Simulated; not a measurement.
Base system: K3Sb (space group P6_3/mmc, No. 194; a = 6.015 Å, c = 10.677 Å). Axes: x lies along a and z along c of the hexagonal cell.

Level of theory: PBEsol, PAW, cutoff 420 eV, no spin-orbit coupling.

For the base:

| Quantity | Value |
|---|---|
| Band gap | 0.43 eV |

One thing is altered: uniaxial strain ε_zz = +3.00 %, all other strain components held at zero; the atoms relax in the strained cell.

Task: What does the calculation give for the band gap, energy relative to the base and stress after the change?

Result: The band gap shrinks by 0.085 eV, from 0.43 eV to 0.34 eV; the energy goes up by 3.1 meV/atom; the stress (xx, yy, zz, yz, xz, xy; compression positive) comes out as (-0.11, -0.11, -0.76, 0.00, 0.00, 0.00) GPa.

Spin-orbit coupling, missing from the scalar runs, can matter with Sb. Stability against distortions was not tested.
